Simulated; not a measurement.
The parent structure is Mg₂Ge in the anti-fluorite structure (space group Fm-3m, No. 225; a = 6.367 Å). Axes: x, y, z lie along the cube axes.

Calculations: r2SCAN, without spin-orbit coupling.

A first run, uniaxial strain ε_zz = +0.44 %, gives secant values C11 ≈ 120 GPa and C12 ≈ 21 GPa from its stress. A second run applies isotropic strain −1.25 %.

### Question
What does linear elasticity predict for the bulk modulus −ΔP/(ΔV/V₀) in the second run, and what does the run give?

### Answer
Linear elasticity: (C11 + 2 C12)/3 = 54 GPa. The run gives 61 GPa; any difference comes from nonlinear terms at these strains and numerical noise.

No phonon test of stability was made.
